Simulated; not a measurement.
Worked example: zone-centre phonon calculation of SrPd2 (Fd-3m, 6 atoms in the cell).

Level of theory: LDA (PW92), PAW files made with PBE (plane waves).

```
CELL_PARAMETERS angstrom
      0.00000     3.93562     3.93562
      3.93562     0.00000     3.93562
      3.93562     3.93562     0.00000
ATOMIC_POSITIONS crystal
  Sr 0.75000 0.75000 0.75000
  Sr 0.50000 0.50000 0.50000
  Pd 0.12500 0.62500 0.12500
  Pd 0.12500 0.12500 0.12500
  Pd 0.62500 0.12500 0.12500
  Pd 0.12500 0.12500 0.62500
```

Reference input (self-consistent single point, DFT, PBEsol, plane waves, PAW files made with PBE): kpoints.mp_grid.grid = 7 7 7; hamiltonian.xc = pbesol; hamiltonian.pseudopotentials = {kind: paw} (the program's default PAW files); scf.occupations.method = gaussian; scf.occupations.width = 0.136 eV. This run's input differs from it in these lines:

Input:
```diff
@@ -16,3 +16,3 @@
 hamiltonian:
-  xc: pbesol
+  xc: lda
   pseudopotentials: { paw: { folder: ./paw }, kind: paw }
@@ -20,6 +20,4 @@
   occupations: { method: gaussian, width: 0.136 eV }
-output:
-  forces: true
-  eigenvalues: true
-  stress: true
+phonons:
+  method: dfpt
```

Output (repeated stretches shortened):

```
SCF iter   1: F=—  HF=-34316.097489 eV  |F-HF|=—  |Δ(HF+E_count)|=         —  Δρ=4.20e-1  dr2=4.65e2  ethr=3.10e-3  ⟨swp⟩=10.9  Hψ=31492  notcnv=0
all-band conjugate gradients solve this SCF's bands
preconditioner: auto → Kerker (q_TF=auto, 2.603 Å⁻¹)
SCF iter   2: F=—  HF=-34272.985584 eV  |F-HF|=—  |Δ(HF+E_count)|=    4.31e1  Δρ=7.08e-2  dr2=1.23e1  ethr=3.10e-3  ⟨swp⟩=4.2  Hψ=15320  notcnv=0  defer=182
   [... lines left out ...]
SCF iter  10: F=—  HF=-34271.022277 eV  |F-HF|=—  |Δ(HF+E_count)|=   1.87e-6  Δρ=2.15e-6  dr2=3.98e-9  ethr=4.74e-10  ⟨swp⟩=2.1  Hψ=7877  notcnv=0  defer=216
SCF iter  11: F=—  HF=-34271.022277 eV  |F-HF|=—  |Δ(HF+E_count)|=  5.53e-10  Δρ=4.31e-7  dr2=1.73e-10  ethr=4.32e-12  ⟨swp⟩=2.1  Hψ=9858  notcnv=0  defer=216
SCF iter  12: F=—  HF=-34271.022277 eV  |F-HF|=—  |Δ(HF+E_count)|=  7.28e-12  Δρ=1.29e-7  dr2=2.85e-11  ethr=1.00e-12  ⟨swp⟩=17.1  Hψ=36077  notcnv=0
SCF iter  13: F=-34271.022277 eV  HF=-34271.022277 eV  |F-HF|=7.28e-12  |Δ(HF+E_count)|=  7.28e-12  Δρ=1.89e-8  dr2=2.93e-13  ethr=1.00e-12  ⟨swp⟩=6.0  Hψ=22158  notcnv=0
SCF 1 converged in 13 iterations: F = -34271.022277 eV  dr2 = 2.93e-13
DFPT response loops at Γ: preconditioner auto → Kerker (q_TF=auto, 2.603 Å⁻¹) (partly filled bands, converged f_vac=0.000) …
Free energy (F): -34271.022277 eV
Internal energy: -34270.995386 eV  (E = F + TS)
E sigma→0 (E₀):  -34271.008832 eV
Entropy (-TS):   -0.026891 eV (-4.482 meV/atom)
Fermi energy:    14.082034 eV
--- Phonons (Γ-DFPT): 2 representative perturbations + reference, on 100 of 343 k-points (Σ response iterations 7) ---
  k mesh reduced under 2 symmetry operations, with k and −k counted as one. Each operation leaves every solved perturbation unchanged …
  ASR residual: 2.994e-5 → 0.000e0 eV/Å²; symmetrization residual: 1.073e-5 eV/Å²
  ASR residual per site (eV/Å²): 9.54e-6 9.54e-6 2.99e-5 2.99e-5 2.99e-5 2.99e-5
  Γ frequencies (cm⁻¹): 0.00 0.00 0.00 80.99 80.99 80.99 91.32 91.32 91.32 120.73 120.73 130.39 130.39 130.39 147.86 147.86 147.86 193.87
  non-analytic LO–TO correction: not included (Born effective charges unavailable; polar crystals: no LO–TO splitting at Γ)
```

The run converged in 13 iterations. 

Summary of the result:
* **Free energy E − TS (on the zero of these files)**: -34271.0223 eV
* **Fermi level (on the code's own zero)**: 14.08 eV
* **Zone-centre frequencies (cm⁻¹; negative means imaginary)**: 0, 0, 0, 81, 81, 81, 91, 91, 91, 121, 121, 130, 130, 130, 148, 148, 148, 194

The starting cell comes from a database of computed structures (which also holds hypothetical and non-ambient phases and stackings), without a prior relaxation at this level. Spin polarisation is off.

Cost on one core of a shared machine: roughly 80 s.
